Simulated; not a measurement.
Structures of equal composition on the (111)B surface of zinc-blende InP (P plane on top): 2x2 Al adatom at H3; 2x2 Al adatom at T4. The slabs share one bottom face, and each structure is named by its start. These are constructed structures in small cells; real faces may alloy, dewet or reconstruct in larger ones, and not all known structures of the face are among them. Slabs of about 15 Å with all that they carry, Fermi-Dirac smearing of 0.025 eV. Bottom of the slabs: H caps. Relaxed from the named starts with such symmetry as they have, on meshes of like density; energies extrapolated to zero smearing; no spin-orbit coupling, no U. Spin-polarised runs, if any, are marked in brackets, and their order is one that fits the cell; the others ran without spin.

Host crystal: zinc-blende InP, with a band gap (PBE, scalar-relativistic without spin-orbit coupling).

The numbers are results of PBE (plane waves to 420 eV, PAW), not measurements.

Order them by energy per 1x1 cell (lowest first) at the level PBE.

2x2 Al adatom at H3 (0.000 eV, a narrow gap of 0.06 eV by band count), 2x2 Al adatom at T4 (0.074 eV, gap 0.54 eV on the mesh)
